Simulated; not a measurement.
Band offset of GaP/GaAs (110) on GaP by the potential line-up, from a (110) superlattice of 6 layers of GaP and 4 of GaAs (both in the zinc blende type), in-plane lattice that of GaP; the cell holds Ga10P6As4. Offsets are the edge of GaAs less that of GaP.

Values marked by level come from PBE (plane waves to 420 eV, PAW); HSE06 (plane waves to 420 eV, PAW). Geometries and values that name no level are of the first. Scalar-relativistic, without spin–orbit coupling; PBE gaps are too small against experiment. Its k-point mesh 8×6×2, Fermi–Dirac width 0.01 eV. HSE06 ran on meshes of its own (5×4×5); its edges and gaps are taken over the mesh and over extra points off it, mostly where PBE has its edges.

| quantity (eV) | GaP | GaAs |
|---|---|---|
| valence edge over the bulk's mean potential (HSE06) | 2.932 | 1.831 |
| conduction edge over the same (HSE06) | 5.257 | 2.988 |

In the superlattice the mean electrostatic potential energy in GaAs lies +1.768 eV against that in GaP (PBE).

**Question.** Work out the offsets.

**Answer.** Valence: 1.831 − (2.932) + (+1.768) = +0.67 eV. Conduction: 2.988 − (5.257) + (+1.768) = -0.50 eV.
